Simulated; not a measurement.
Structure of amorphous Si₂₄O₅₆Al₂P₂ (periodic cell):

```xyz
84
Lattice="10.7555 0.0000 0.0000 0.0000 10.7555 0.0000 0.0000 0.0000 10.7555" Properties=species:S:1:pos:R:3 pbc="T T T"
Si    10.3062     7.1410     5.9891
Si     1.1969     0.3862     5.4679
Si     9.3713     4.3364     7.0321
Si     3.8675    10.3094     9.7885
Si     5.3525     5.4423     4.6052
Si     8.3326     1.5178     7.4391
Si    10.2281     9.6803     7.3328
Si     9.2911     1.6654    10.3170
Si    10.2060     1.9709     3.6011
Si    10.1678    10.6045     1.4802
Si     7.0011     1.8146     3.2809
Si     3.9679     3.2065     3.1509
Si     3.1950     9.4522     3.9689
Si     3.0475     7.2178    10.2490
Si     9.2650     4.4282     1.1071
Si     9.8651     8.0045     3.0757
Si     1.1195     4.2646     2.5429
Si     3.5151     1.9557     6.0089
Si     5.0318     8.1270     5.9867
Si     5.5115     6.4599     8.6957
Si     5.5831     0.0216     7.0332
Si     8.5240     5.9393     9.2227
Si     0.8859     0.0281     9.8351
Si     4.8865     0.4700     1.9128
O     10.6481     1.1622     4.9131
O      4.5343     0.7016     5.9822
O      0.9275     6.7904     6.6760
O      6.5270     0.6208     2.2958
O      9.3774     5.6370     5.6811
O      9.4651     8.3203     6.8159
O      8.5717     5.4357     0.0415
O      1.7946     6.6704     9.4880
O      7.0567     6.7661     9.0925
O      4.3471     4.9996     5.8494
O      4.7070     0.0468     0.3563
O     10.6922     1.1810     2.2756
O      6.8048     1.0835     7.0851
O      8.2154     4.7524     8.1042
O      3.3570     2.6859     4.5858
O      9.0284     2.9127     0.5464
O      9.6018     9.5272     2.5653
O      4.2954    10.0593     2.9229
O      2.0439     1.4046     6.4140
O      8.8453     2.8259     6.5564
O      8.5535     7.1042     3.1500
O      5.8951     2.6784     3.9304
O      0.3405     7.5629     1.9627
O      0.1786     3.4419     3.6289
O      0.1709     4.5965     1.2541
O      4.9286     7.3691     7.4425
O      4.8603    10.4817     8.4883
O      2.6921     6.9019     1.1396
O      5.2617     4.8796     8.1772
O      8.6068     4.5013     2.5814
O      0.1408     9.7294     8.8261
O      0.0934     4.3307     7.6198
O      4.5313     6.5669     9.9957
O      2.4615     8.1407     3.2493
O      4.5981     4.7657     3.3007
O     10.5888     7.8238     4.5153
O      6.8967     5.0793     4.7605
O      4.0790     2.9393     7.2124
O      3.3486     8.8060    10.0891
O      2.7007     4.9882     7.7787
O      0.0933     1.4750     9.8153
O      8.9647     0.3109     0.4595
O      0.6974    10.1184     0.5874
O      2.4613     0.3666     9.5425
O      4.2709     1.9514     2.0968
O      2.5377     3.5821     2.3055
O      1.5837     5.7895     3.1644
O      3.6804     8.8735     5.4072
O      6.0624     9.3746     6.3107
O      5.3558     7.0998     4.7526
O      8.3212     1.8349     9.0377
O      8.5447     1.8949     3.6325
O      9.9475     6.5520     8.8450
O      0.7437     9.8710     6.3300
O      2.0754    10.5991     4.1944
O      9.2301     0.1952     7.1638
Al     0.8694     5.8815     8.1992
Al     8.3415     5.5518     3.9619
P      1.7744     7.1017     2.3506
P      4.0120     4.5090     7.2893
```

All values below come from PBE, scalar-relativistic without spin-orbit coupling (plane waves to 420 eV, PAW).

It comes from a melt-quench run on a machine-learned potential (CHGNet), relaxed afterwards by DFT. O atoms were pushed apart under 1.9 Å during the dynamics, to hinder bonds among them. The hot cell started wider than the set density and was brought back towards it in steps. It is the lowest in DFT energy of 2 quenches. It is a model cell: composition and starting density were chosen by hand, and all elements were melted together. No dispersion term was used. Its density started from a set value of 2.25 and ended at 2.25 g/cm³. The quench (nominally 400 K/ps over its main leg) was far faster than any real one, so the model tends to hold more defects than a real film. Values belong to this one cell and scatter from quench to quench. The volume was held where the preparation left it, at a PBE pressure of -0.5 GPa (tension). Stress components on the final sampling reach 1.8 GPa.

Cut-offs for bonds: Si-Si 2.60 Å, Si-O 2.24 Å, Si-Al 2.55 Å, Si-P 2.55 Å, O-O 1.58 Å, O-Al 2.24 Å, O-P 2.08 Å, Al-Al 2.66 Å, Al-P 2.51 Å, P-P 2.50 Å. Two cations that share two anions don't count as bonded, nor two that share one unless they lie closer than Si-Si 2.38 Å, Si-Al 2.48 Å, Si-P 2.33 Å, Al-Al 2.59 Å, Al-P 2.44 Å, P-P 2.29 Å.

**Question.** Give the coordination numbers, mean bond lengths and angles.

**Answer.** 
```json
{
  "Mean coordination of Si by anions": "4.00 (1 with 3, 22 with 4, 1 with 5)",
  "Mean coordination of O": "2.02 (55 with 2, 1 with 3)",
  "Mean coordination of Al by anions": "4.50 (1 with 4, 1 with 5)",
  "Mean coordination of P by anions": "4.00 (2 with 4)",
  "Mean Si-O bond": "1.647 Å (spread 0.066 Å, 96 counted)",
  "Mean O-Al bond": "1.847 Å (spread 0.120 Å, 9 counted)",
  "Mean O-P bond": "1.546 Å (spread 0.029 Å, 8 counted)",
  "Bond angle at Si": "mean 109.5°, spread 8.7°",
  "Bond angle at O": "mean 137.7°, spread 15.3°",
  "Bond angle at Al": "mean 108.3°, spread 23.0°",
  "Bond angle at P": "mean 109.4°, spread 3.9°"
}
```

**Question.** Which atoms depart from the most common coordination of their element?

**Answer.** Si11 has 3 (O46 1.55 Å, O76 1.59 Å, O28 1.62 Å); Si12 has 5 (O39 1.64 Å, O69 1.67 Å, O59 1.69 Å, O70 1.70 Å, O46 2.14 Å); O29 has 3 (Si1 1.79 Å, Si3 1.88 Å, Al82 2.01 Å); Al has no most common value, as its two atoms differ: Al81 has 5 and Al82 has 4 (O61 1.72 Å, O54 1.75 Å, O45 1.76 Å, O29 2.01 Å).

**Question.** List the pairs of like atoms that count as bonded by the rules above.

**Answer.** There are none by these rules.
